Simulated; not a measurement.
Chalcopyrite LiInTe2, treated with rVV10 (plane waves, PAW).

Numerical settings: plane-wave cutoff 520 eV, 8×8×8 k mesh, Fermi–Dirac smearing 0.01 eV, scalar-relativistic PAW data made under PBE.

Energies at three volumes about the minimum:

| V (Å³/atom) | E − E_lowest (meV/atom) |
|---|---|
| 33.011 | 1.18 |
| 33.685 | 0.00 |
| 34.359 | 1.00 |

**Question.** Fit a parabola by hand: where is the minimum, and what is the bulk modulus?

**Answer.** Slopes: (0.00 − 1.18)/(33.685 − 33.011) = -1.751 and (1.00 − 0.00)/(34.359 − 33.685) = 1.484 meV/Å³. Curvature E″ = 2 × (1.484 − (-1.751))/(34.359 − 33.011) = 4.800 meV/Å⁶. From the middle of the first interval, the slope vanishes at V0 = 33.3480 − (-1.751)/4.800 = 33.713 Å³/atom. B = V0 E″ = 33.713 × 4.800 meV/Å³ × 0.1602 GPa per meV/Å³ = 25.9 GPa. The full Birch–Murnaghan fit to all volumes gives V0 = 33.701 Å³/atom and B0 = 25.8 GPa.

Shape and atoms are relaxed at each volume.

Measured, for comparison: equilibrium volume per atom 31.88 Å³/atom (temperature not stated, no zero-point or thermal correction, from a published cell, temperature and pressure not stated; as tabulated in Ma and Brik (2014), arXiv:1410.7489). Computed less measured: equilibrium volume per atom +5.7 %.

Note: the volume lies 6 % above that of the published cell.
